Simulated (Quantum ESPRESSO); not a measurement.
Quantum ESPRESSO run on AlN (F-43m, 2 atoms in the cell): self-consistent single point

Level of theory: PBEsol, PseudoDojo standard norm-conserving (PBESOL) pseudopotentials (plane waves; Quantum ESPRESSO).

The input file:

```fortran
&control
   calculation = 'scf'
   prefix = 'pwscf'
   outdir = './tmp'
   pseudo_dir = './'
   tprnfor = .true.
   tstress = .true.
/
&system
   ibrav = 2
   celldm(1) = 8.3183854280
   nat = 2
   ntyp = 2
   ecutwfc = 85
   occupations = 'smearing'
   smearing = 'fermi-dirac'
   degauss = 0.0036749
/
&electrons
   conv_thr = 1.0d-10
   mixing_beta = 0.3
/
ATOMIC_SPECIES
Al    26.9815  Al.upf
N     14.0070  N.upf
ATOMIC_POSITIONS crystal
Al    0.0000000000    0.0000000000    0.0000000000
N     0.2500000000    0.2500000000    0.2500000000
K_POINTS automatic
10 10 10  0 0 0
```

The program printed (abridged):

```
     G-vector sticks info
     --------------------
     sticks:   dense  smooth     PW     G-vecs:    dense   smooth      PW
     Sum         817     817    253                15185    15185    2637

     bravais-lattice index     =            2
     lattice parameter (alat)  =       8.3184  a.u.
     unit-cell volume          =     143.8988 (a.u.)^3
     number of atoms/cell      =            2
     number of atomic types    =            2
     number of electrons       =         8.00
     number of Kohn-Sham states=            8
     kinetic-energy cutoff     =      85.0000  Ry
     charge density cutoff     =     340.0000  Ry
     scf convergence threshold =      1.0E-10
     mixing beta               =       0.3000
     number of iterations used =            8  plain     mixing
     Exchange-correlation= PBESOL
                           (   1   4  10   8   0   0   0)

     crystal axes: (cart. coord. in units of alat)
               a(1) = (  -0.500000   0.000000   0.500000 )
               a(2) = (   0.000000   0.500000   0.500000 )
               a(3) = (  -0.500000   0.500000   0.000000 )

     reciprocal axes: (cart. coord. in units 2 pi/alat)
               b(1) = ( -1.000000 -1.000000  1.000000 )
               b(2) = (  1.000000  1.000000  1.000000 )
               b(3) = ( -1.000000  1.000000 -1.000000 )

     ./Al.upf
     Pseudo is Norm-conserving + core correction, Zval =  3.0
     Using radial grid of 1876 points,  6 beta functions with:

     ./N.upf
     Pseudo is Norm-conserving + core correction, Zval =  5.0
     Using radial grid of 1058 points,  4 beta functions with:

     atomic species   valence    mass     pseudopotential
     Al                3.00    26.98150     Al( 1.00)
     N                 5.00    14.00700     N ( 1.00)

     24 Sym. Ops. (no inversion) found

   Cartesian axes

     site n.     atom                  positions (alat units)
         1        Al     tau(   1) = (   0.0000000   0.0000000   0.0000000  )
         2        N      tau(   2) = (  -0.2500000   0.2500000   0.2500000  )

     number of k points=    47  Fermi-Dirac smearing, width (Ry)=  0.0037
                       cart. coord. in units 2pi/alat
        k(    1) = (   0.0000000   0.0000000   0.0000000), wk =   0.0020000
        k(    2) = (  -0.1000000   0.1000000  -0.1000000), wk =   0.0160000
        k(    3) = (  -0.2000000   0.2000000  -0.2000000), wk =   0.0160000
   [... 44 lines left out ...]

     Dense  grid:    15185 G-vectors     FFT dimensions: (  36,  36,  36)

     Initial potential from superposition of free atoms

     starting charge       7.9977, renormalised to       8.0000

     Self-consistent Calculation

     iteration #  1     ecut=    85.00 Ry     beta= 0.30
     Davidson diagonalization with overlap
     ethr =  1.00E-02,  avg # of iterations =  4.5

     total energy              =     -25.46291502 Ry
     estimated scf accuracy    <       0.56525036 Ry

     iteration #  2     ecut=    85.00 Ry     beta= 0.30
     Davidson diagonalization with overlap
     ethr =  7.07E-03,  avg # of iterations =  1.1

     total energy              =     -25.52197660 Ry
     estimated scf accuracy    <       0.03503639 Ry

     iteration #  3     ecut=    85.00 Ry     beta= 0.30
     Davidson diagonalization with overlap
     ethr =  4.38E-04,  avg # of iterations =  2.2

     total energy              =     -25.52610521 Ry
     estimated scf accuracy    <       0.00665348 Ry

   [... 7 blocks of this kind left out ...]

     iteration # 11     ecut=    85.00 Ry     beta= 0.30
     Davidson diagonalization with overlap
     ethr =  7.73E-12,  avg # of iterations =  1.0

     total energy              =     -25.52635737 Ry
     estimated scf accuracy    <          1.5E-10 Ry

     iteration # 12     ecut=    85.00 Ry     beta= 0.30
     Davidson diagonalization with overlap
     ethr =  1.83E-12,  avg # of iterations =  1.4

     End of self-consistent calculation

          k = 0.0000 0.0000 0.0000 (  1917 PWs)   bands (ev):

    -8.1951   6.6239   6.6239   6.6239  10.5403  18.8702  18.8702  18.8702

          k =-0.1000 0.1000-0.1000 (  1901 PWs)   bands (ev):

    -8.0511   5.8026   6.5718   6.5718  11.2105  18.4780  18.9990  18.9990

   [... 45 blocks of this kind left out ...]

     the Fermi energy is     8.8053 ev

!    total energy              =     -25.52635737 Ry
     estimated scf accuracy    <          4.0E-11 Ry
     smearing contrib. (-TS)   =      -0.00000000 Ry
     internal energy E=F+TS    =     -25.52635737 Ry

     The total energy is F=E-TS. E is the sum of the following terms:
     one-electron contribution =      -1.12360150 Ry
     hartree contribution      =       5.61004186 Ry
     xc contribution           =      -8.38078858 Ry
     ewald contribution        =     -21.63200914 Ry

     convergence has been achieved in  12 iterations

     Forces acting on atoms (cartesian axes, Ry/au):

     atom    1 type  1   force =     0.00000000    0.00000000    0.00000000
     atom    2 type  2   force =     0.00000000    0.00000000    0.00000000

     Total force =     0.000000     Total SCF correction =     0.000000

          total   stress  (Ry/bohr**3)                   (kbar)     P=      -33.36
  -0.00022681   0.00000000  -0.00000000          -33.36        0.00       -0.00
   0.00000000  -0.00022681  -0.00000000            0.00      -33.36       -0.00
  -0.00000000   0.00000000  -0.00022681           -0.00        0.00      -33.36

   JOB DONE.
```

The run converged in 12 iterations.

The starting cell has typed, rounded lattice constants, without a prior relaxation at this level. Its lattice was rescaled by up to half a per cent. With a pressure of about -3 GPa the cell is away from its equilibrium volume at this level.
